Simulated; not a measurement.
**SrO, thickness series**

Take SrO in the rock salt structure (space group Fm-3m, No. 225; a = 5.1950 Å) as the base. Axes: x, y, z lie along the cube axes.

Free-standing slabs (2 atom(s) a layer) normal to the z axis with 15 Å of vacuum; in-plane cell held at bulk.

Levels (PAW): PBE (420 eV, without spin-orbit coupling); r2SCAN (500 eV, no spin-orbit coupling).

The base cell above is that of PBE; each level relaxes its own structures.

```json
[
 {"case": "1 layer", "shift of the gap caused by the change, PBE": "-1.59 eV", "shift of the gap caused by the change, r2SCAN": "-1.57 eV"},
 {"case": "2 layers", "shift of the gap caused by the change, PBE": "-1.19 eV", "shift of the gap caused by the change, r2SCAN": "-1.19 eV"},
 {"case": "3 layers", "shift of the gap caused by the change, PBE": "-0.96 eV", "shift of the gap caused by the change, r2SCAN": "-0.93 eV"},
 {"case": "4 layers", "shift of the gap caused by the change, PBE": "-0.91 eV", "shift of the gap caused by the change, r2SCAN": "[?]"},
 {"case": "5 layers", "shift of the gap caused by the change, PBE": "-0.86 eV", "shift of the gap caused by the change, r2SCAN": "-0.84 eV"},
 {"case": "6 layers", "shift of the gap caused by the change, PBE": "-0.84 eV", "shift of the gap caused by the change, r2SCAN": "[?]"},
 {"case": "7 layers", "shift of the gap caused by the change, PBE": "-0.83 eV", "shift of the gap caused by the change, r2SCAN": "[?]"}
]
```

Task: Some entries are withheld; estimate them.

Result: 
- 4 layers, shift of the gap caused by the change, r2SCAN: -0.90 eV
- 6 layers, shift of the gap caused by the change, r2SCAN: -0.83 eV
- 7 layers, shift of the gap caused by the change, r2SCAN: -0.83 eV

The two levels differ by at most about 0.03 eV. Near ties aside, they put the cases in the same order.

Stability against distortions was not tested.
